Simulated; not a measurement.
Given:

```
CELL_PARAMETERS angstrom
      1.56764     0.90508    10.24392
     -1.56764     0.90508    10.24392
      0.00000    -1.81016    10.24392
ATOMIC_POSITIONS crystal
  N  0.93759 0.93759 0.93759
  N  0.18536 0.18536 0.18536
  N  0.43749 0.43749 0.43749
  N  0.68960 0.68960 0.68960
  Ga 0.00085 0.00085 0.00085
  Ga 0.24909 0.24909 0.24909
  Al 0.49914 0.49914 0.49914
  Al 0.75088 0.75088 0.75088
```

No spin polarisation.

Method: r2SCAN/PAW, no SOC. Settings: 12×12×12 k-points, 0.05 eV Fermi–Dirac smearing.

Question: Estimate the electron mass.

Answer: 0.25 mₑ along c, 0.23 mₑ across (at Γ).

Question: Predict the band gap.

Answer: 3.07 eV.

Question: What is the computed valence-band top at Γ (three highest levels, from the VBM)?

Answer: 0.00, 0.00, -0.26 eV.

Each cell is one ordered arrangement of few atoms, which overstates ordering effects compared with a random alloy. Masses are band curvatures over ±0.01 Å⁻¹ around the edge. Whether these cells are dynamically stable was not tested. The cell was made from zinc-blende GaN (not the usual wurtzite phase) by this change: x(Al) = 0.5, 8 atoms, R3m.
